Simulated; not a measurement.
A periodic model of amorphous In₂₄O₃₆:

```yaml
crystal:
  lattice:
    - [9.57380, 0.00000, 0.00000]
    - [0.00000, 9.57380, 0.00000]
    - [0.00000, 0.00000, 9.57380]
  atoms:
    - { symbol: In, position: [0.01690, 0.31188, 0.42048] }
    - { symbol: In, position: [0.54165, 0.79319, 0.45203] }
    - { symbol: In, position: [0.44462, 0.59638, 0.13303] }
    - { symbol: In, position: [0.36619, 0.14025, 0.34358] }
    - { symbol: In, position: [0.99221, 0.80706, 0.84448] }
    - { symbol: In, position: [0.16598, 0.38666, 0.09108] }
    - { symbol: In, position: [0.27075, 0.54820, 0.41532] }
    - { symbol: In, position: [0.32313, 0.53988, 0.79600] }
    - { symbol: In, position: [0.27142, 0.88415, 0.65531] }
    - { symbol: In, position: [0.66608, 0.71108, 0.77185] }
    - { symbol: In, position: [0.96070, 0.42208, 0.78908] }
    - { symbol: In, position: [0.85471, 0.15016, 0.98425] }
    - { symbol: In, position: [0.04728, 0.01772, 0.20427] }
    - { symbol: In, position: [0.61746, 0.05432, 0.75465] }
    - { symbol: In, position: [0.58088, 0.34869, 0.93787] }
    - { symbol: In, position: [0.27248, 0.89745, 0.00042] }
    - { symbol: In, position: [0.89719, 0.66182, 0.51758] }
    - { symbol: In, position: [0.63231, 0.91916, 0.09900] }
    - { symbol: In, position: [0.85247, 0.62293, 0.09745] }
    - { symbol: In, position: [0.25484, 0.21969, 0.70857] }
    - { symbol: In, position: [0.56088, 0.37043, 0.59448] }
    - { symbol: In, position: [0.93448, 0.04698, 0.61660] }
    - { symbol: In, position: [0.73163, 0.12438, 0.35507] }
    - { symbol: In, position: [0.69022, 0.46438, 0.32214] }
    - { symbol: O, position: [0.74371, 0.46903, 0.53815] }
    - { symbol: O, position: [0.22648, 0.73151, 0.82956] }
    - { symbol: O, position: [0.03829, 0.85132, 0.62442] }
    - { symbol: O, position: [0.38187, 0.42524, 0.00463] }
    - { symbol: O, position: [0.85491, 0.99643, 0.81900] }
    - { symbol: O, position: [0.84151, 0.31021, 0.28501] }
    - { symbol: O, position: [0.54757, 0.52928, 0.78446] }
    - { symbol: O, position: [0.05236, 0.19244, 0.06408] }
    - { symbol: O, position: [0.02939, 0.24963, 0.63912] }
    - { symbol: O, position: [0.81485, 0.66112, 0.30392] }
    - { symbol: O, position: [0.50579, 0.59437, 0.34770] }
    - { symbol: O, position: [0.88897, 0.62862, 0.75085] }
    - { symbol: O, position: [0.05918, 0.84975, 0.05090] }
    - { symbol: O, position: [0.56330, 0.96856, 0.31375] }
    - { symbol: O, position: [0.48699, 0.23726, 0.75410] }
    - { symbol: O, position: [0.46048, 0.79528, 0.04478] }
    - { symbol: O, position: [0.26776, 0.00718, 0.19866] }
    - { symbol: O, position: [0.33216, 0.75059, 0.49748] }
    - { symbol: O, position: [0.99265, 0.49856, 0.00517] }
    - { symbol: O, position: [0.54744, 0.27075, 0.37905] }
    - { symbol: O, position: [0.81747, 0.02076, 0.16691] }
    - { symbol: O, position: [0.97190, 0.08146, 0.40015] }
    - { symbol: O, position: [0.21413, 0.31148, 0.31117] }
    - { symbol: O, position: [0.50779, 0.86922, 0.72252] }
    - { symbol: O, position: [0.72615, 0.79009, 0.56786] }
    - { symbol: O, position: [0.23088, 0.02583, 0.82451] }
    - { symbol: O, position: [0.30507, 0.08096, 0.54354] }
    - { symbol: O, position: [0.61601, 0.10995, 0.97825] }
    - { symbol: O, position: [0.23425, 0.58148, 0.20004] }
    - { symbol: O, position: [0.34200, 0.43087, 0.59467] }
    - { symbol: O, position: [0.05979, 0.52203, 0.48636] }
    - { symbol: O, position: [0.78347, 0.31044, 0.85361] }
    - { symbol: O, position: [0.75327, 0.77244, 0.97003] }
    - { symbol: O, position: [0.72700, 0.12018, 0.57598] }
    - { symbol: O, position: [0.17365, 0.38195, 0.83864] }
    - { symbol: O, position: [0.65163, 0.49535, 0.09896] }
```

Methods: PBE, scalar-relativistic without spin-orbit coupling; r2SCAN, scalar-relativistic without spin-orbit coupling; HSE06, scalar-relativistic without spin-orbit coupling. Neutral PBE cell, which sets geometry, pressure and energy: sampling: a 2×2×2 Γ-centred mesh; Fermi-Dirac width 0.02 eV; no spin polarisation. Exact exchange is cut at the faces of this 10 Å cell, which leaves hybrid gaps a finite-size error.

Preparation: random packing, a CHGNet melt and quench, and a DFT relaxation. O atoms were pushed apart during the dynamics, to hinder bonds among them. The hot cell started wider than the set density and was brought back towards it in steps. It is the lowest in DFT energy of 2 quenches. It is a model cell: composition and starting density were chosen by hand, and all elements were melted together. No dispersion term was used. Cooling ran many orders faster than in experiment, which tends to leave more defects and strain. Values belong to this one cell and scatter from quench to quench. The volume was free in the relaxation, at fixed shape.

Give the pressure, the energy against reference phases and the spacing of the highest filled and lowest empty levels.


| Item | Value |
|---|---|
| Pressure on a 2×2×2 Γ-centred mesh | 0.02 GPa |
| Largest force and stress component on that mesh (the relaxation ran on the zone centre alone) | 0.09 eV/Å and 1.4 GPa |
| Energy relative to bixbyite In2O3 (lowest mix at this level among the phases computed, not always the ambient ones) | 0.173 eV/atom |
| Level gap on a 2×2×2 Γ-centred mesh (PBE) | 0.47 eV |
| Level gap at the zone centre (PBE) | 0.46 eV |
| Level gap at the zone centre (r2SCAN) | 0.92 eV |
| Level gap at the zone centre (HSE06) | 1.90 eV |
| Distance between the nearest levels spread over more than a fifth of the atoms or a third of the atoms of their main element (six at least) (PBE, zone centre) | 0.64 eV |

At PBE and the zone centre, how localised are the states just below and above the Fermi level (participation number: the atoms over which a state spreads)?

The highest filled state is spread over 7.0 atoms' worth, largest on O25, with weights by element (charge in smoothed Voronoi cells) O 0.95, In 0.05. The lowest empty state is spread over 55.6 atoms' worth, largest on O53, with weights by element (charge in smoothed Voronoi cells) O 0.56, In 0.44.

At PBE the levels at the filled edge of the gap are localised (band-tail or defect states).

Neighbours within In-In 3.12 Å, In-O 2.72 Å, O-O 1.58 Å count as bonded. Two cations that share two anions don't count as bonded, nor two that share one unless they lie closer than In-In 3.04 Å.
